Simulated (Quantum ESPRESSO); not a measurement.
Worked example: self-consistent single point of CaClF (P4/nmm, 6 atoms in the cell) in Quantum ESPRESSO.

Method: PBEsol, GBRV 1.5 ultrasoft (PBESOL) pseudopotentials (plane waves; Quantum ESPRESSO 7.5).

The change in words: lattice scaled by 1.03. Reference geometry:
```
CELL_PARAMETERS angstrom
      3.89400     0.00000     0.00000
      0.00000     3.89400     0.00000
      0.00000     0.00000     6.81800
ATOMIC_POSITIONS crystal
  Ca 0.50000 0.00000 0.19620
  Ca 0.00000 0.50000 0.80380
  Cl 0.50000 0.00000 0.64320
  Cl 0.00000 0.50000 0.35680
  F  0.00000 0.00000 0.00000
  F  0.50000 0.50000 0.00000
```

Reference input (self-consistent single point, DFT, PBEsol, plane waves, GBRV 1.5 ultrasoft (PBESOL) pseudopotentials): ecutwfc = 40 Ry; ecutrho = 200 Ry; occupations = smearing; smearing = marzari-vanderbilt; degauss = 0.0099958 Ry; potentials = {Ca: ca_pbesol_v1.uspp.F.UPF, Cl: cl_pbesol_v1.4.uspp.F.UPF, F: f_pbesol_v1.4.uspp.F.UPF}; K_POINTS = automatic 9 9 5 0 0 0; conv_thr = 1e-09 Ry; mixing_beta = 0.7. This run's input differs from it in these lines:

```diff
@@ -37,5 +37,5 @@
 CELL_PARAMETERS angstrom
-   3.89400000     0.00000000     0.00000000
-   0.00000000     3.89400000     0.00000000
-   0.00000000     0.00000000     6.81800000
+   4.01082000     0.00000000     0.00000000
+   0.00000000     4.01082000     0.00000000
+   0.00000000     0.00000000     7.02254000
```

Output (repeated stretches shortened):

```
     Self-consistent Calculation

     iteration #  1     ecut=    40.00 Ry     beta= 0.70

---- Real-time Memory Report at c_bands before calling an iterative solver
           163 MiB given to the printing process from OS
            99 MiB allocation reported by mallinfo(arena+hblkhd)
------------------

     Threshold (ethr) on eigenvalues was too large:
     Diagonalizing with lowered threshold

---- Real-time Memory Report at c_bands before calling an iterative solver
           237 MiB given to the printing process from OS
           126 MiB allocation reported by mallinfo(arena+hblkhd)
------------------

   [... lines left out ...]
           267 MiB given to the printing process from OS
           139 MiB allocation reported by mallinfo(arena+hblkhd)
------------------

     negative rho (up, down):  3.012E-02 0.000E+00

     total energy              =    -314.19929466 Ry
     estimated scf accuracy    <          1.7E-09 Ry

     iteration # 11     ecut=    40.00 Ry     beta= 0.70

---- Real-time Memory Report at c_bands before calling an iterative solver
           268 MiB given to the printing process from OS
           139 MiB allocation reported by mallinfo(arena+hblkhd)
------------------

     negative rho (up, down):  3.012E-02 0.000E+00
     End of self-consistent calculation

     the Fermi energy is     6.7230 ev

!    total energy              =    -314.19929466 Ry
     estimated scf accuracy    <          2.8E-11 Ry
     smearing contrib. (-TS)   =       0.00000000 Ry
     internal energy E=F+TS    =    -314.19929466 Ry

     convergence has been achieved in  11 iterations

     negative rho (up, down):  3.012E-02 0.000E+00

     Forces acting on atoms (cartesian axes, Ry/au):

     atom    1 type  1   force =     0.00000000    0.00000000   -0.01661748
     atom    2 type  1   force =     0.00000000    0.00000000    0.01661748
     atom    3 type  2   force =     0.00000000    0.00000000    0.00406778
     atom    4 type  2   force =     0.00000000    0.00000000   -0.00406778
     atom    5 type  3   force =     0.00000000    0.00000000    0.00000000
   [... lines left out ...]
     Total force =     0.024195     Total SCF correction =     0.000011
   [... lines left out ...]

     negative rho (up, down):  3.012E-02 0.000E+00
          total   stress  (Ry/bohr**3)                   (kbar)     P=      -64.46
  -0.00044442   0.00000000   0.00000000          -65.38        0.00        0.00
   0.00000000  -0.00044442   0.00000000            0.00      -65.38        0.00
   0.00000000   0.00000000  -0.00042568            0.00        0.00      -62.62

   JOB DONE.
```

The run converged in 11 iterations. Against the reference run the free energy goes up by 44.1 meV/atom, the pressure goes from -2.34 to -6.45 GPa, the largest force goes from 0.161 to 0.427 eV/Å and the gap on the mesh goes from 5.525 to 5.512 eV.

The starting cell comes from a database of published, mostly measured structures (it also holds non-ambient and calculated ones), without a prior relaxation at this level. For this run, on top of that: lattice scaled by 1.03.

Cost on one core of a shared machine: roughly 40 s.
